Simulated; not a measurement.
## YNbN3: pressure series

Take YNbN₃ (space group R3c, No. 161; a hypothetical crystal, made by putting these elements on the sites of a known structure type; ferromagnetic, with about 1.8 μB per 10-atom cell) as the base.

Space group R3c, hexagonal axes (No. 161); a = b = 5.586 Å, c = 14.045 Å, α = β = 90.00°, γ = 120.00°

```json
[
 {"atom": "Y", "site": "6a", "symmetry": "3.", "x": "0.0000", "y": "0.0000", "z": "0.2281"},
 {"atom": "Nb", "site": "6a", "symmetry": "3.", "x": "0.0000", "y": "0.0000", "z": "0.4968"},
 {"atom": "N", "site": "18b", "symmetry": "1", "x": "0.0694", "y": "0.3212", "z": "0.0978"}
]
```
(The calculation used a cell of 10 atoms; values per cell refer to that cell.)

Cell and atoms are relaxed at each pressure.

Calculations: PBEsol, PAW, 420 eV (without spin-orbit coupling).

```json
[
 {"P (GPa)": "-1.00", "V (Å³/atom)": "12.730"},
 {"P (GPa)": "0.30", "V (Å³/atom)": "12.631"},
 {"P (GPa)": "0.71", "V (Å³/atom)": "12.599"},
 {"P (GPa)": "1.50", "V (Å³/atom)": "12.540"},
 {"P (GPa)": "3.00", "V (Å³/atom)": "12.432"},
 {"P (GPa)": "5.00", "V (Å³/atom)": "12.297"},
 {"P (GPa)": "7.50", "V (Å³/atom)": "12.137"},
 {"P (GPa)": "9.99", "V (Å³/atom)": "11.988"}
]
```

Task: Fit a third-order Birch–Murnaghan equation of state.

Result: Least squares on P(V) = (3B₀/2)[(V₀/V)^(7/3) − (V₀/V)^(5/3)]·[1 + (3/4)(B₀′ − 4)((V₀/V)^(2/3) − 1)] gives V₀ = 12.65 Å³/atom, B₀ = 165 GPa and B₀′ = 4.3.

Other magnetic orders were not ruled out. Load acts through the strain it causes; cell and atoms are relaxed under it. No phonon test of stability was made. No other phases were tried under pressure.
